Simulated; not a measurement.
Cost and result by functional for the surface energy, mean of two unlike faces, of the (11-20) surface of epsilon TaN in its 1x1 cell (cut with top plane 2 N, bottom plane 3 Ta), outermost plane spacing 0.46 Å in the ideal cut, in the program (plane waves, PAW). Single points on the PBE structure, on one kind of machine; costs are rough ratios of the slab run's core time (references not counted) to the cheapest single point. r2SCAN's cost holds its higher cutoff (500 against 420 eV). Differences are taken against r2SCAN for comparison alone: no measured value is at hand, so the table doesn't rank accuracy.

Slab: 30 atoms, N15Ta15, 11.5 Å thick at the start; k 13x4x1, smearing 0.1 eV, dipole-corrected; all atoms relaxed; symmetry of the start imposed; no spin, no spin-orbit, no U. These notes are the PBE run's.

```json
[
 {"functional": "LDA", "relative cost": "1", "surface energy, mean of two unlike faces, (J/m²)": "3.15", "less r2SCAN (J/m²)": "0.26"},
 {"functional": "PBEsol", "relative cost": "1", "surface energy, mean of two unlike faces, (J/m²)": "2.94", "less r2SCAN (J/m²)": "0.06"},
 {"functional": "RPBE", "relative cost": "1", "surface energy, mean of two unlike faces, (J/m²)": "2.35", "less r2SCAN (J/m²)": "-0.54"},
 {"functional": "r2SCAN", "relative cost": "2", "surface energy, mean of two unlike faces, (J/m²)": "2.89", "less r2SCAN (J/m²)": "0.00"},
 {"functional": "PBE (the relaxed run's value)", "relative cost": "–", "surface energy, mean of two unlike faces, (J/m²)": "2.59", "less r2SCAN (J/m²)": "-0.29"}
]
```

The values span 0.80 J/m², while the single points' costs differ by a factor of roughly 2. Differences are of unrounded values.

The program is an electronic-structure code.
